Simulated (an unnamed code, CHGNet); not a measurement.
## Ladder of methods for the enthalpy of formation of CsCl-type CoAl

Reference value: -0.537 ± 0.01 eV/atom (measured, 298 K, copied from a table, unchecked, not corrected to a static lattice; as tabulated in Wang et al. (2021), doi:10.1038/s41598-021-94550-5).

| level (code) | value (eV/atom) | difference (eV/atom) |
|---|---|---|
| CHGNet 0.3.0 | -0.691 | -0.154 |
| LDA (unnamed code) | -0.676 | -0.139 |
| BLYP (unnamed code) | -0.589 | -0.052 |
| PBE (unnamed code) | -0.591 | -0.054 |
| rVV10 (unnamed code) | -0.605 | -0.068 |
| r²SCAN+rVV10 (unnamed code) | -0.538 | -0.001 |

Once the reference is moved by up to 0.100 eV/atom (a margin picked here for doubts on the reference and the settings, and for temperature and zero-point motion) and values within 0.010 eV/atom count as equal, the nearest can be r²SCAN+rVV10 (-0.001 eV/atom), BLYP (-0.052 eV/atom), PBE (-0.054 eV/atom), rVV10 (-0.068 eV/atom) or LDA (-0.139 eV/atom).

The reference isn't brought to a static lattice, while the calculations are for one, so the differences are not the levels' errors alone.  Each level is taken at its own relaxed cell. Cutoffs and k meshes differ between the levels. The unnamed code's density-functional and Hartree–Fock values are scalar-relativistic unless marked +SOC, with PAW data made under PBE.

Machine-learned potentials (CHGNet 0.3.0) are trained on DFT data: a solid inside that data is no test of them.

Differences are worked out from the printed values.

The unnamed code is a first-principles code.
